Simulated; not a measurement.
Take SiO₂ in the CdI2 type structure (space group P-3m1, No. 164; a = 2.670 Å, c = 4.509 Å) as the base.

Perturbation: Pb takes the place of Si on all its sites; the structure is relaxed again.

Levels (PAW): PBEsol-D3(BJ) (420 eV, no SOC); r2SCAN (500 eV, spin-orbit coupling left out); HSE06 (420 eV, no spin-orbit coupling); PBEsol+SOC (420 eV, with spin-orbit coupling); HSE06+SOC (420 eV, noncollinear with spin-orbit coupling).

One geometry, relaxed with PBEsol-D3(BJ), under each level:

Notes on the quantities. electron mass: principal values; hole mass: principal values.

```csv
level,band gap,lowest conduction level above the VBM at special points,electron mass,hole mass
PBEsol-D3(BJ),0.22 eV,Γ 0.22 eV; A 2.25 eV; L 3.16 eV; M 3.35 eV,–,–
r2SCAN,0.52 eV,Γ 0.52 eV; A 2.53 eV; L 3.59 eV; M 3.79 eV,–,–
HSE06,?,?,–,–
PBEsol+SOC,0.24 eV,Γ 0.24 eV; A 2.26 eV; L 3.17 eV; M 3.37 eV,"0.071, 0.21, 0.21 mₑ","0.99, 2.6, 2.6 mₑ"
HSE06+SOC,?,?,–,–
```

**Question.** Give the withheld HSE06 and HSE06+SOC results.

**Answer.** 
- HSE06, band gap: 1.30 eV
- HSE06, lowest conduction level above the VBM at special points: Γ 1.30 eV; A 3.40 eV; L 4.66 eV
- HSE06+SOC, band gap: 1.32 eV
- HSE06+SOC, lowest conduction level above the VBM at special points: Γ 1.32 eV; A 3.41 eV; L 4.68 eV

Higher levels are single points at the geometry relaxed with the first level. HSE06 gaps are upper bounds (no full band path). Differences between runs with and without spin-orbit coupling are approximate. Although Pb is heavy, spin-orbit coupling changes the gap here by only 0.01 to 0.02 eV, under both PBEsol and HSE06. Masses are band curvatures over ±0.01 Å⁻¹ around the edge. Swap products start from the parent's structure and symmetry; they can be hypothetical, and stability was not tested. A gap as small as the 0.22 eV of PBEsol-D3(BJ) is within the error of that level of theory; all levels here leave the gap open.
